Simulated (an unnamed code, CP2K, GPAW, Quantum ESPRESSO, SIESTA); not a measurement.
**Code comparison for HgSe (F-43m, 2 atoms in the cell)**

Self-consistent single point.

```yaml
crystal:
  lattice:
    - [0.00000, 2.99106, 2.99106]
    - [2.99106, 0.00000, 2.99106]
    - [2.99106, 2.99106, 0.00000]
  atoms:
    - { symbol: Hg, position: [0.00000, 0.00000, 0.00000] }
    - { symbol: Se, position: [0.25000, 0.25000, 0.25000] }
```

Shared settings, as the unnamed code writes them: kpoints.mp_grid.grid = 8 8 8; scf.occupations.method = fermi_dirac; scf.occupations.width = 0.02 eV. Potentials and cutoffs stand in the table.

```tsv
code	model	pressure (GPa)	cutoff
unnamed code	LDA (PW92), default PAW files made with PBE	2.56	default
SIESTA	LDA PW92, numerical atomic orbitals DZP, PseudoDojo LDA standard norm-conserving potentials (rewritten from UPF to PSML)	3.87	grid 400 Ry
CP2K	LDA (Pade form), GPW, DZVP-MOLOPT-SR-GTH basis, GTH-PADE potentials (GTH_POTENTIALS)	3.29	grid 500 Ry
GPAW	LDA (Perdew-Wang 92), GPAW PAW datasets LDA (gpaw-data 1.0.1)	2.96	600 eV
Quantum ESPRESSO	LDA (PZ), GBRV 1.5 ultrasoft (LDA) pseudopotentials	2.85	40 Ry
```

No clean gap comes from the unnamed code, SIESTA, CP2K, GPAW and Quantum ESPRESSO: levels at the Fermi energy touch, overlap or are partly filled at this smearing.

On the unnamed code's run: spin-orbit coupling is off.

The spread over the programs that give each value: pressure within 1.31 GPa.

SIESTA and CP2K use small atom-centred bases, whose incompleteness enters pressures, forces and empty levels differently from a plane-wave cutoff. The unnamed code's pressure is given at a fixed set of plane waves, as the other plane-wave codes print theirs; with its correction for the finite basis it is 2.59 GPa. The same LDA comes in different parametrisations, which differ slightly. In the pressure, SIESTA (by 1.03) lies more than 1 GPa from the median of the plane-wave programs.

The starting cell has typed, rounded lattice constants, without a prior relaxation at this level. Its lattice was rescaled by a random factor within 2.5 % of one.

Left out of this page: ABINIT (with a known weakness of the program); Elk and FLEUR (not drawn, or without a comparable value).

Keys are those of the unnamed code.
